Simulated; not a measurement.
Start from PbSe in the rock salt structure (space group Fm-3m, No. 225; a = 6.102 Å). Axes: x, y, z lie along the cube axes.

Calculations: PBEsol, PAW, 420 eV (no SOC).

Before the change:

| Item | Result |
|---|---|
| Band gap | 0.17 eV |
| Shortest interatomic distance | 3.051 Å |

Perturbation: a free-standing slab of 2 layers (4 atoms, 2 a layer) is cut normal to the z axis, with 15 Å of vacuum and the in-plane cell held at bulk.

Problem. How does this affect the excess energy per area of both faces?

Solution. The excess energy per area of both faces (slab less bulk energy over the cell's area: twice a surface energy) comes out as 0.39 J/m².

Problem. How does this affect the gap character?

Solution. The gap character amounts to direct at Γ–X (89 % along).

Problem. Estimate the effect on the band gap.

Solution. The band gap increases by 0.99 eV (0.17 eV → 1.16 eV).

Problem. Predict the new shortest interatomic distance.

Solution. The shortest interatomic distance falls by 0.2554 Å (3.051 Å → 2.795 Å).

The excess energy carries the mismatch between the slab's and the bulk's meshes. Spin-orbit coupling, missing from the scalar runs, can matter with Pb. Whether these cells are dynamically stable was not tested. Bulk PbSe is a narrow-gap semiconductor in reality too, though the size of its computed gap depends on the functional and on spin-orbit coupling. k-point labels follow each cell's own Brillouin zone.
